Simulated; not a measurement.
We look at the strain energy of InP, cell A over cell B. The value is E(A) − E(B), in meV per atom.

A: InP (wurtzite, P6₃mc), 4 atoms in the cell, strained: lattice held at the given values; this is a cell whose start was taken from, or built on, an entry of a structure database, and that this text hasn't matched to a measured one, k-point mesh 8×8×5 on the run's own vectors.
```
InP
1.0
    4.33483     0.00000     0.00000
   -2.16742     3.75408     0.00000
    0.00000     0.00000     6.70319
In P
2 2
Cartesian
  2.16742   1.25136   3.31991
  0.00000   2.50272  -0.03169
  2.16742   1.25136   5.89698
  0.00000   2.50272   2.54539
```

B: InP (wurtzite, P6₃mc), 4 atoms in the cell, strained: lattice held at the given values; this is a cell whose start was taken from, or built on, an entry of a structure database, and that this text hasn't matched to a measured one, k-point mesh 8×8×5 on the run's own vectors.
```
InP
1.0
    4.16811     0.00000     0.00000
   -2.08405     3.60969     0.00000
    0.00000     0.00000     6.83999
In P
2 2
Direct
  0.66667   0.33333   0.50020
  0.33333   0.66667   0.00020
  0.66667   0.33333   0.87480
  0.33333   0.66667   0.37480
```

All numbers come from an electronic-structure code, plane waves with PAW, the program's default PAW set, cutoff 420 eV, 500 eV for r2SCAN. The structures are at rest with PBE, within the held lattices; other levels are single points on them. HSE06 runs on coarser k-point meshes, mended by the PBE difference between the two meshes. Neutral cells; Fermi-Dirac smearing of at most 0.05 eV in the solids, energies taken to zero width. The lattices are those relaxed with PBE or held as stated, so at other levels the solids can be strained, which adds to the spread. A dispersion term (D3(BJ), or D4 for r2SCAN) was computed beside these levels and is taken off wherever the name lacks it. The PAW files were made for PBE and serve at the other functionals too. Space groups of crystals are read within 0.01 Å. No zero-point or thermal terms. Spin-orbit coupling is left out.

What value does r2SCAN give?

35 meV/atom for A less B, so InP (wurtzite, P6₃mc) (B) lies lower.

List the value at the remaining levels and say how far they part.


| Method | value (meV/atom) | less r2SCAN |
|---|---|---|
| PBE | 17 | -18 |
| HSE06 | 36 | 1 |

The levels shown span 19 meV/atom, from PBE (17) to HSE06 (36).
